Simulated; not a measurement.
Ti2InC (P6₃/mmc, No. 194; structure not from a measured cell), treated with PBEsol (PAW).

Run with plane-wave cutoff 520 eV, 24×24×4 k mesh (along the axes of the cell as run), Fermi–Dirac smearing of 0.046 eV, no spin polarisation, scalar-relativistic PAW data made under PBE.

Computed at the level's own relaxed cell.

Hill averages of the elastic tensor: K = 139.5 GPa, G = 106.0 GPa. Volume 14.664 Å³/atom, mean atomic mass 55.641 u.

Problem. Work out the density, the sound velocities of a polycrystal and the elastic Debye temperature at this level.

Solution. ρ = 1.66054 × 55.641/14.664 = 6.301 g/cm³. v_l = √[(K + 4G/3)/ρ] = 6.676 km/s and v_t = √(G/ρ) = 4.102 km/s. The mean follows from 3/v_m³ = 1/v_l³ + 2/v_t³: v_m = 4.527 km/s. Θ_D = (ħ/k_B) v_m (6π²/V)^(1/3) = 76.38 K Å s/km × 4.527 × 1.5925 Å⁻¹ = 551 K, counting all atoms of the cell.

Note: the relaxation could not lower the start's symmetry, so the cell can be a saddle point above a distorted one.
